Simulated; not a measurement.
How the formation enthalpy of HgO (model structure, started from the zincblende type, F-43m, No. 216, 2 atoms in the cell) moves with the method

No measured value is used here.

```csv
level (code),value (eV/atom)
PBE,-0.165
PBEsol,-0.216
PBE-D3(BJ),-0.195
```

Density-functional levels without +SOC have no spin–orbit coupling, which shifts binding energies of heavy elements. PBE, PBEsol, PBE-D3(BJ): an element's reference phase differs from the standard state of thermochemical tables. Each level is taken at its own relaxed cell. The program's density-functional and Hartree–Fock values are scalar-relativistic unless marked +SOC, with PAW data made under PBE.

A model structure was made by putting elements into a prototype or built by hand; it is no filed structure, need not be a known phase, and can be a saddle point held by its symmetry.

The program is a quantum-chemistry and plane-wave code.
